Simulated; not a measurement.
Results of PBEsol+SOC (PAW) for corundum In₂O₃ (high-pressure phase).

Numerical settings: plane-wave cutoff 520 eV, 6×6×6 k mesh, Fermi–Dirac smearing 0.01 eV, PAW data made under PBE.

Cell (relaxed with PBEsol):

```cif
data_In4O6
_chemical_formula_sum 'In4 O6'
_space_group_name_H-M_alt 'P 1'
_space_group_IT_number 1
_cell_length_a 5.79702
_cell_length_b 5.79702
_cell_length_c 5.79702
_cell_angle_alpha 56.773
_cell_angle_beta 56.773
_cell_angle_gamma 56.773
loop_
_space_group_symop_operation_xyz
  'x, y, z'
loop_
_atom_site_label
_atom_site_type_symbol
_atom_site_fract_x
_atom_site_fract_y
_atom_site_fract_z
_atom_site_occupancy
In1 In 0.14257 0.14257 0.14257 1
In2 In 0.85743 0.85743 0.85743 1
In3 In 0.35743 0.35743 0.35743 1
In4 In 0.64257 0.64257 0.64257 1
O1 O 0.54586 0.25000 0.95414 1
O2 O 0.45414 0.75000 0.04586 1
O3 O 0.95414 0.54586 0.25000 1
O4 O 0.04586 0.45414 0.75000 1
O5 O 0.25000 0.95414 0.54586 1
O6 O 0.75000 0.04586 0.45414 1
```

Estimate the band gap and smallest direct gap on the k points sampled that the calculation returns.


* **band gap**: 1.12 eV (indirect)
* **smallest direct gap on the k points sampled**: 1.16 eV

The program is a code for electronic structure.
